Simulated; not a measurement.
MgO under load (space group R-3m), r2SCAN, rigid bands. Condition of this run: biaxial stress in (111) of 9 GPa (compression positive) (the target of the relaxation). Band gap 5.89 eV, N_c = 6.06e18 cm⁻³ and N_v = 1.64e20 cm⁻³ at 300 K, conductivity masses of 0.382 mₑ (electrons) and 1.83 mₑ (holes). Take k_BT = 0.02585 eV.

Problem. Find the intrinsic carrier density and the intrinsic Fermi level.

Solution. n_i = √(N_c N_v) exp(−E_g/2k_BT) = 3.15e19 × exp(−113.92) = 1.1e-30 cm⁻³. The level lies (k_BT/2) ln(N_v/N_c) = 43 meV from mid-gap (positive towards the conduction band). Each 0.1 eV added to the gap lowers n_i by a factor of 6.9.

Problem. What thermal injection velocity √(2k_BT/πm) limits a ballistic channel?

Solution. 8.70e6 cm/s for electrons and 3.98e6 cm/s for holes, a ratio of √(m_h/m_e) = 2.19, for dilute carriers.

Problem. A film of it is 5 nm thick. Estimate the confinement energies in an infinite well.

Solution. ħ²π²/(2m t²) = 0.376 eV·nm²/(m/mₑ × t²) gives 39.4 meV for electrons and 8.22 meV for holes, so the gap would widen to about 5.94 eV. Finite barriers and nonparabolic bands lower this, and with several valleys or bands the heaviest mass along the normal sets the lowest level, not this average.

Rigid bands with the computed gap; masses take one relaxation time for all states. Spin-orbit coupling is left out. Geometry: cell and atoms relaxed with PBEsol.
